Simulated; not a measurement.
**Effect of H interstitial (started 1.96 Å from the nearest host atom) on TlBr**

The parent structure is an 8-atom supercell of TlBr in the CsCl type structure (space group Pm-3m, No. 221; a = 3.9145 Å) at its relaxed geometry.

It is then changed as follows: one H atom is added in an open site, starting 1.96 Å from the nearest host atom, atoms relaxed at fixed cell, starting from a slightly rattled geometry.

Level of theory: PBEsol, without spin-orbit coupling. Settings: 5×5×5 k-points, 0.01 eV Fermi–Dirac smearing.

The pressure goes from zero to 0.4 GPa and the largest displacement of a host atom from its site in the perfect cell is 0.24 Å. The final site of the added atom is 1 Br at 1.80 Å and 1 Tl at 1.99 Å (linear).

Other magnetic orders, which the real material may have, were not ruled out. The cell is small, so the values are those of an ordered compound at a high defect concentration; dilute-limit values will differ. A case with no gap was solved on a k-mesh chosen for an insulator, which is coarse for it. Starting moments died away, wholly or in part, for H interstitial (started 1.96 Å from the nearest host atom); another magnetic solution may exist. The defect cell is spin-polarised and ends with 0.0 μB.
